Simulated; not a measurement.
Starting geometry of a relaxation of a model of amorphous Zr$_{20}$O$_{39}$F$_{2}$, as a machine-learned potential (CHGNet) left it. It is a model cell: composition and starting density were chosen by hand, and all elements were melted together.

```
CELL_PARAMETERS angstrom
      9.22868     0.00000     0.00000
      0.00000     9.22868     0.00000
      0.00000     0.00000     9.22868
ATOMIC_POSITIONS crystal
  Zr 0.97346 0.84970 0.59420
  Zr 0.70774 0.82498 0.33782
  Zr 0.67871 0.37914 0.83973
  Zr 0.16069 0.87310 0.89224
  Zr 0.63682 0.14610 0.10752
  Zr 0.64673 0.68112 0.64331
  Zr 0.22494 0.10643 0.23976
  Zr 0.99557 0.21579 0.74755
  Zr 0.43200 0.59705 0.10552
  Zr 0.95389 0.34082 0.09332
  Zr 0.28362 0.08729 0.59828
  Zr 0.87226 0.14848 0.39851
  Zr 0.12604 0.43767 0.42457
  Zr 0.06592 0.75004 0.22682
  Zr 0.32756 0.75607 0.47315
  Zr 0.23537 0.55012 0.78049
  Zr 0.63545 0.02732 0.72772
  Zr 0.32455 0.24835 0.92941
  Zr 0.50923 0.35156 0.45550
  Zr 0.76797 0.77509 0.97341
  O  0.68295 0.97907 0.96061
  O  0.17759 0.92894 0.11852
  O  0.77466 0.20458 0.71990
  O  0.30173 0.04840 0.82815
  O  0.39894 0.17377 0.13145
  O  0.78267 0.83501 0.75057
  O  0.85380 0.14512 0.16892
  O  0.99933 0.99500 0.79664
  O  0.60296 0.45842 0.63046
  O  0.54456 0.70574 0.42948
  O  0.30876 0.53965 0.56621
  O  0.29054 0.26605 0.43216
  O  0.04863 0.08738 0.54857
  O  0.10831 0.20026 0.00313
  O  0.21321 0.86993 0.63634
  O  0.06938 0.68478 0.75527
  O  0.68639 0.60500 0.86061
  O  0.97210 0.35389 0.54456
  O  0.81766 0.70119 0.50992
  O  0.91620 0.38860 0.87190
  O  0.94556 0.90739 0.33939
  O  0.06065 0.24907 0.29095
  O  0.59484 0.73685 0.12429
  O  0.54720 0.19468 0.88482
  O  0.71872 0.35843 0.06338
  O  0.21163 0.30923 0.73419
  O  0.49445 0.15552 0.59399
  O  0.50077 0.85049 0.66053
  O  0.45922 0.45127 0.26201
  O  0.28999 0.69497 0.24896
  O  0.69263 0.27420 0.37749
  O  0.03771 0.51116 0.22796
  O  0.76463 0.98645 0.52402
  O  0.98288 0.77208 0.01289
  O  0.43436 0.44970 0.91203
  O  0.10000 0.68522 0.44797
  O  0.30397 0.97271 0.39684
  O  0.31417 0.70796 0.91995
  O  0.61538 0.00368 0.27039
  F  0.17971 0.45827 0.99107
  F  0.83306 0.68252 0.20880
```

Method: PBE, scalar-relativistic without spin-orbit coupling (plane waves to 420 eV, PAW). Sampling: the zone centre alone; Fermi-Dirac width 0.02 eV; no spin polarisation. The cell is held.

Neighbours within Zr-Zr 3.41 Å, Zr-O 2.80 Å, Zr-F 2.55 Å, O-O 1.58 Å, O-F 1.48 Å, F-F 1.37 Å count as bonded. Two cations that share two anions don't count as bonded, nor two that share one unless they lie closer than Zr-Zr 3.32 Å.

### Question
What does the relaxation do?

### Answer
The energy falls by 21 meV/atom in 25 steps, and the largest force component goes from 0.69 to 0.020 eV/Å. Self-consistency was reached. Stress components of up to 1.9 GPa stay. Mean coordination at one set of cut-offs (metal atoms count anions alone where O, N, F or Cl are present): Zr 6.65 to 6.65, O 3.26 to 3.26, F 3.00 to 3.00.

### Question
Which 12 atoms move most, and how (Å, apart from the cell's own change and a common shift)?

### Answer

```csv
atom,dx,dy,dz
F60,0.56,-0.47,1.00
O40,0.99,0.05,0.08
Zr16,-0.75,-0.06,-0.11
O58,-0.62,-0.30,0.06
O38,0.44,0.46,0.28
O34,0.29,-0.29,0.34
O36,-0.50,0.10,-0.12
O50,-0.21,-0.41,0.20
O53,0.19,0.33,0.25
Zr12,-0.02,-0.32,-0.32
O45,0.29,-0.01,-0.32
O46,0.15,-0.39,-0.01
```
